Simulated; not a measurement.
Consider this model of amorphous C64.

```xyz
64
Lattice="8.4178 0.0000 0.0000 0.0000 8.4178 0.0000 0.0000 0.0000 8.4178" Properties=species:S:1:pos:R:3 pbc="T T T"
C      2.9560     0.3918     4.8567
C      7.8648     8.2913     3.8309
C      8.1569     7.4351     2.7542
C      6.6002     6.3625     4.1187
C      7.2764     5.6319     7.3840
C      8.1733     1.9834     5.0553
C      3.8253     4.7768     6.1324
C      2.5779     1.2613     2.4523
C      7.1076     7.5079     4.7657
C      1.2551     1.3728     1.8284
C      4.5077     3.9786     2.6001
C      0.5184     3.1297     5.2634
C      3.4254     3.4807     6.7459
C      4.7543     7.9171     1.7397
C      6.1852     0.4834     7.9297
C      3.3221     4.1174     1.7063
C      3.9207     4.7899     0.4902
C      2.2288     6.6548     0.3763
C      4.0177     3.8223     3.8909
C      5.2395     2.7294     8.1713
C      3.4880     1.5976     1.4712
C      7.2628     1.8300     6.1548
C      2.0358     8.0506     8.3504
C      6.1025     7.5283     8.2639
C      7.0766     3.9441     2.3865
C      2.7055     2.5450     6.0331
C      5.3606     1.3782     0.1322
C      3.9342     3.4068     8.1774
C      2.6362     8.3906     7.1089
C      8.3269     3.8492     6.3354
C      3.2365     7.2247     6.4349
C      4.3265     7.0129     4.1499
C      0.5656     7.5140     1.6461
C      1.2869     6.3083     1.3634
C      1.0244     5.0908     2.1121
C      6.7453     6.8907     7.1721
C      5.2304     5.9333     4.3632
C      3.1321     5.7801     8.2265
C      1.9130     3.1847     4.9019
C      3.1442     2.8203     0.8747
C      1.1616     0.2084     0.9352
C      5.4308     5.3355     0.8280
C      7.5459     6.1840     3.0415
C      5.4723     6.9267     0.9345
C      6.3514     3.5055     7.7934
C      2.5329     3.6763     3.8050
C      3.1909     0.5242     3.4740
C      8.4041     5.1539     6.7213
C      2.6309     1.0590     6.0881
C      8.2554     1.1784     3.9182
C      4.1811     7.9197     3.0382
C      3.4749     7.5257     5.1389
C      6.3900     4.8505     8.1648
C      7.6085     2.7251     2.3062
C      6.7714     0.6533     6.6586
C      5.7001     4.4239     2.0684
C      8.0506     5.0087     2.5682
C      4.4648     4.7398     4.8639
C      2.1146     4.3394     2.5554
C      4.5711     0.8071     1.1349
C      0.0937     1.8107     2.6025
C      7.2739     3.0370     6.8599
C      6.9319     7.7824     6.1176
C      3.4861     5.9404     6.8964
```

Calculation: PBE, scalar-relativistic without spin-orbit coupling (plane waves to 420 eV, PAW). In the spin-polarised cell the level spacing at the Fermi energy can part levels of unlike spin.

Preparation: random packing, a CHGNet melt and quench, and a DFT relaxation. The hot cell started wider than the set density and was brought back towards it in steps. It is the lowest in DFT energy of 2 quenches. It is a model cell: composition and starting density were chosen by hand, and all elements were melted together. No dispersion term was used. A short ab initio anneal came between quench and relaxation. Its density started from a set value of 2.14 and ended at 2.14 g/cm³. The simulated quench (nominally 410 K/ps over its main leg) is rapid and tends to freeze in more defects than a deposited or slowly cooled glass has. A cell of this size samples the disorder only roughly. The volume was held where the preparation left it, at a PBE pressure of 8.3 GPa. Stress components on the final sampling reach 10.8 GPa. On a 2×2×2 Γ-centred mesh force components of up to 0.38 eV/Å stay, since the relaxation ran on one k-point at (1/4, 1/4, 1/4).

Neighbours within C-C 1.74 Å count as bonded.

Question: Give the coordination numbers, mean bond lengths and angles.

Answer: 
```
Property                                               Value
----------------------  ------------------------------------
Mean coordination of C  3.03 (2 with 2, 58 with 3, 4 with 4)
Mean C-C bond           1.434 Å (spread 0.057 Å, 97 counted)
Bond angle at C                    mean 118.2°, spread 10.7°
```

Question: Which atoms depart from the most common coordination of their element?

Answer: C16 has 4 (C11 1.49 Å, C59 1.49 Å, C17 1.51 Å, C40 1.55 Å); C17 has 4 (C38 1.44 Å, C16 1.51 Å, C28 1.56 Å, C42 1.64 Å); C28 has 4 (C20 1.47 Å, C40 1.49 Å, C13 1.52 Å, C17 1.56 Å); C42 has 4 (C53 1.52 Å, C56 1.56 Å, C44 1.60 Å, C17 1.64 Å); C48 has 2 (C30 1.36 Å, C5 1.39 Å); C54 has 2 (C61 1.32 Å, C25 1.33 Å).
